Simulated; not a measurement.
A calculation on SiS₂ (I-42d, No. 122, 6 atoms in the cell; start COD 1528804; the formula has other measured phases) returned lattice constant a 5.372 Å, lattice parameter c 8.618 Å, cohesive energy 5.01 eV/atom.

Task: Which level of theory produced these numbers?
A) PBE-D3(BJ)
B) PBEsol
C) LDA
D) r²SCAN+rVV10

Result: C, LDA

The others give: PBE-D3(BJ) 5.398 Å, 8.762 Å, 4.46 eV/atom; PBEsol 5.501 Å, 8.607 Å, 4.55 eV/atom; r²SCAN+rVV10 5.461 Å, 8.728 Å, 4.40 eV/atom.

Unless a cell is named, each level is at its own relaxed cell (LDA 20.72, PBE-D3(BJ) 21.28, PBEsol 21.71, r²SCAN+rVV10 21.69 Å³/atom).

Caveats: the relaxation could not lower the start's symmetry, so the cell can be a saddle point above a distorted one (PBE-D3(BJ), PBEsol, r²SCAN+rVV10, LDA). The program's density-functional and Hartree–Fock values are scalar-relativistic unless marked +SOC, with PAW data made under PBE.
